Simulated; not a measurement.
## Response to strain in BaMg2FeH8

Start from BaMg2FeH8 (space group P-3m1, No. 164; a = 4.5346 Å, c = 6.9112 Å; non-magnetic; a cell from a computed database, its experimental status unchecked). Axes: x lies along a and z along c of the hexagonal cell.

Strains are applied to the cell and any free atomic positions relax; under biaxial strain the out-of-plane vector relaxes too.

Level of theory: r2SCAN/PAW, no SOC, earlier PAW set.

Notes on the quantities. pressure: mean of the normal stresses, compression positive.

```csv
variant,band gap,smallest direct gap,pressure,width of the top valence band
base,1.92 eV,2.08 eV,-0.1 kbar,0.53 eV
"biaxial strain −1.81 %, plane normal [001], relaxed out of plane",[?],[?],18.1 kbar,0.56 eV
"biaxial strain −1.13 %, plane normal [001], relaxed out of plane",1.91 eV,2.05 eV,10.9 kbar,0.55 eV
"biaxial strain +1.32 %, plane normal [001], relaxed out of plane",1.94 eV,2.11 eV,-11.6 kbar,0.52 eV
"biaxial strain +4.36 %, plane normal [001], relaxed out of plane",1.95 eV,2.15 eV,-33.1 kbar,0.51 eV
isotropic strain −5.93 %,2.04 eV,2.27 eV,145.2 kbar,0.70 eV
isotropic strain −2.79 %,1.98 eV,2.17 eV,55.6 kbar,0.61 eV
```

**Question.** Fill in the withheld entries from the trend.

**Answer.** 
- biaxial strain −1.81 %, plane normal [001], relaxed out of plane, band gap: 1.89 eV
- biaxial strain −1.81 %, plane normal [001], relaxed out of plane, smallest direct gap: 2.03 eV

Stability against distortions was not tested. Seeded moments were not kept for the base. The final runs are not spin-polarised.
